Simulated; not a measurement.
Take InP in the zinc blende structure (space group F-43m, No. 216; a = 5.9595 Å) as the base. Axes: x, y, z lie along the cube axes.

Calculations: PBE (plane waves to 420 eV, PAW, no spin-orbit coupling).

A first run, uniaxial strain ε_xx = +1.56 %, gives secant values C11 ≈ 85 GPa and C12 ≈ 43 GPa from its stress. A second run applies isotropic strain −2.32 %.

Q: What does linear elasticity predict for the bulk modulus −ΔP/(ΔV/V₀) in the second run, and what does the run give?

A: Linear elasticity: (C11 + 2 C12)/3 = 57 GPa. The run gives 73 GPa; any difference comes from nonlinear terms at these strains and numerical noise.

Relaxations keep the symmetry of their start, so a distortion to a lower symmetry or another phase is not found.

The program is a first-principles code.
